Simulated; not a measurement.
We consider GaSe (P-6m2, No. 187), described by PBEsol (PAW).

Numerical settings: plane-wave cutoff 520 eV, 12×12×2 k mesh (along the axes of the cell as run), Fermi–Dirac smearing 0.01 eV, scalar-relativistic PAW data made under PBE.

Cell (relaxed at this level):

```
CELL_PARAMETERS angstrom
      3.74706     0.00000     0.00000
     -1.87353     3.24505     0.00000
      0.00000     0.00000    16.33698
ATOMIC_POSITIONS crystal
  Se 0.66667 0.33333 0.14618
  Se 0.66667 0.33333 0.85382
  Ga 0.33333 0.66667 0.42556
  Ga 0.33333 0.66667 0.57444
  Ga 0.00000 0.00000 0.07443
  Ga 0.00000 0.00000 0.92557
  Se 0.00000 0.00000 0.35382
  Se 0.00000 0.00000 0.64618
```

Task: Estimate the band gap that the calculation returns.

Result: 
- band gap = 1.03 eV (on the SCF k mesh)

Note: the cell comes from a level without a dispersion term, which matters for the spacing of layers, chains or molecules; the cell has widely spaced layers and the level no dispersion term, so their spacing and the moduli can rest on weak binding.

Spin–orbit coupling is not included.

Static lattice: no zero-point or thermal effects.
